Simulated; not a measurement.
Consider TlBiS₂ (space group R-3m, No. 166; a = 4.1572 Å, c = 22.3342 Å (hexagonal axes)). Axes: x lies along a and z along c of the hexagonal cell.

Method: PBE (PAW; 420 eV plane waves; no spin-orbit coupling).

Modification: the cell is stretched by 0.60 % along z with no lateral relaxation; the atoms relax in the strained cell.

Predict the stress tensor and what it implies for the stiffness.

Stress of the strained cell less that of the base (GPa, compression positive):
```
  -0.16    0.00    0.00
   0.00   -0.16    0.00
   0.00    0.00   -0.34
```

Then −Δσ_ii/ε with ε = 0.0060 gives relaxed-ion elastic constants: C33 ≈ 57 GPa.

No phonon test of stability was made.
